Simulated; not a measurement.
Consider Nb in the bcc (W type) structure (space group Im-3m, No. 229; relaxed with 0.1 eV smearing).

```
CELL_PARAMETERS angstrom
     -1.65574     1.65574     1.65574
      1.65574    -1.65574     1.65574
      1.65574     1.65574    -1.65574
ATOMIC_POSITIONS crystal
  Nb 0.00000 0.00000 0.00000
```

Cartesian axes are those of the cell as printed.

Method: PBE (PAW, spin-orbit coupling left out).

Now apply this change: a pure shear with ε_xy = ε_yx = 0.0143; the atoms relax in the strained cell.

Predict the stress tensor and what it implies for the stiffness.

Stress of the strained cell less that of the base (GPa, compression positive):
```
    0.0    -0.4     0.0
   -0.4     0.0     0.0
    0.0     0.0     0.1
```

Then −Δσ/γ with γ = 2ε = 0.0286 gives secant stiffness values (nonlinear terms included at this strain): C66 ≈ 15 GPa.

Stability against distortions was not tested. All final runs are without spin polarisation.
